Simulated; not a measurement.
# Band gap of MoTe2 (P-6m2, No. 187, 9 atoms in the cell; start mp-1025576; a measured phase of this formula has another space group) at several levels of theory

No measured value is used here.

| level (code) | value (eV) |
|---|---|
| LDA | 0.63 |
| PBEsol+SOC | 0.62 (indirect) |
| r²SCAN+SOC | (withheld) |

### Question
Fill in the missing entries.

### Answer

- r²SCAN+SOC, value (eV): 0.75 (indirect)

Computed values are for a static lattice. Spin–orbit coupling is included only where a level's name says +SOC; with heavier elements it mostly lowers gaps and can invert bands.  Values are at the PBE-D3(BJ) cell. Cutoffs differ between the levels. The program's density-functional and Hartree–Fock values are scalar-relativistic unless marked +SOC, with PAW data made under PBE.

A start named mp-… is a Materials Project structure, which need not be a measured phase.
